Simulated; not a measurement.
**A computed series for SiO2: response to strain and stress**

Base system: SiO2 (space group P4_2/nmc, No. 137; a = 2.836 Å, c = 9.691 Å). Axes: x, y, z lie along a, b, c of the conventional cell.

Atoms relax in every strained cell; under biaxial strain the out-of-plane vector relaxes, under stress the whole cell.

Levels (PAW): PBE (420 eV, spin-orbit coupling left out); PBEsol (420 eV, no spin-orbit coupling).

The base cell above is that of PBE; each level relaxes its own structures.

| case | shift of the gap caused by the change, PBE | shift of the gap caused by the change, PBEsol |
|---|---|---|
| biaxial strain +2.88 %, plane normal [001] | -0.58 eV | -0.54 eV |
| isotropic strain +3.03 % | -0.56 eV | -0.56 eV |
| isotropic strain +5.84 % | -1.10 eV | -1.11 eV |
| uniaxial strain ε_zz = +1.57 % | +0.01 eV | 0.00 eV |

The two levels differ by at most 0.04 eV. Near ties aside, they put the cases in the same order.

Relaxations keep the symmetry of their start, so a distortion to a lower symmetry or another phase is not found. The cell may lie outside the range where this phase exists. The base is a generated model structure; SiO2 need not exist in this form. It relaxed into separate SiO2 sheets stacked along z, with four-coordinate Si and no bonds between sheets. No dispersion correction is used, so the sheet spacing is poorly determined (c = 9.69 Å in PBE, 8.60 Å in PBEsol), and strain along z mostly widens the space between sheets.
